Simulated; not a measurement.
The complex Os vacancy + H interstitial + H interstitial in hcp Os (the Os site; off centre in the vacancy; off centre in the vacancy) and its isolated parts, neutral cells.

Computed with PBE, PAW (plane waves to 420 eV). Cell and caveats: 48-site cell; 4×4×4 shifted k-points; not converged in cell size; the relaxation kept the symmetry of the starting site; flagged in the runs: for some of the defects a host that isn't quite at rest in this cell.

| defect | charge | E_f, elements as references (eV) |
|---|---|---|
| Os vacancy | 0 | 3.06 |
| H interstitial [started at void with 6Os nearest] | 0 | 0.85 |
| H interstitial [started at void with 6Os nearest] | 0 | 0.85 |

**Question.** Is the complex bound against its isolated parts, and by how much?

**Answer.** The complex has E_f = 3.18 eV: 3.06 + 0.85 + 0.85 − (3.18) = 1.58 eV, bound.
